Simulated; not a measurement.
How far PBE-D3(BJ) and r2SCAN+rVV10 part for WSe2, biaxial strain −4.89 %, plane normal [001], relaxed out of plane

Consider WSe$_{2}$ in the 2H-MoS2 type structure (space group P6_3/mmc, No. 194; a = 3.279 Å, c = 12.786 Å; layered, stacked along the Cartesian z axis). Axes: x lies along a and z along c of the hexagonal cell.

(Cell as relaxed with PBE-D3(BJ).)

Levels (PAW, earlier PAW set): PBE-D3(BJ) (420 eV, scalar-relativistic without spin-orbit coupling); r2SCAN+rVV10 (500 eV, without spin-orbit coupling).

Each level relaxes its own structure.

```tsv
base	PBE-D3(BJ)	r2SCAN+rVV10
volume per atom	19.84 Å³	20.66 Å³
lattice parameter a	3.279 Å	3.300 Å
band gap	0.87 eV	1.12 eV
```

It is then changed as follows: biaxial strain −4.89 %, plane normal [001], relaxed out of plane (Cartesian); in-plane vectors clamped, the third vector and the atoms free.

| quantity | PBE-D3(BJ) | r2SCAN+rVV10 |
|---|---|---|
| gap character | indirect, K → K–Γ (44 % along) | indirect, K → k = (0.182, 0.364, 0) in the run's primitive reciprocal basis |
| shift of the gap caused by the change | -0.16 eV | -0.07 eV |
| ratio −ε⊥/ε∥ | 0.41 | 0.48 |

They agree on the gap character: with K at (1/3, 2/3, 0), r2SCAN+rVV10's conduction-band minimum also lies on the K–Γ line, in the same valley; PBE-D3(BJ)'s shift of the gap caused by the change lies 0.09 eV below r2SCAN+rVV10's; PBE-D3(BJ)'s ratio −ε⊥/ε∥ lies 0.07 below r2SCAN+rVV10's. Neither level is exact; r2SCAN+rVV10 is the comparison here, not a measurement.

With W present, leaving out spin-orbit coupling can change the band edges. Whether these cells are dynamically stable was not tested.
